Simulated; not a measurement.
Consider a (0001) superlattice of 1 layers of AlN and 9 of GaN (both in the wurtzite type), in-plane lattice that of GaN; the cell holds Al1N10Ga9.

The numbers are results of PBE (plane waves to 420 eV, PAW), not measurements. Spin–orbit coupling is left out; PBE gaps are too small against experiment. Its k-point mesh 9×9×1, Fermi–Dirac width 0.01 eV.

Q: Predict its period and gap.

A: The period comes out as 26.09 Å. The in-plane lattice vector comes out as 3.218 Å. The strain of bulk AlN held on this lattice, in plane and along the normal is +2.81 %, then -1.69 % and the PBE gap of the superlattice over the mesh and listed points off it is 1.81 eV.
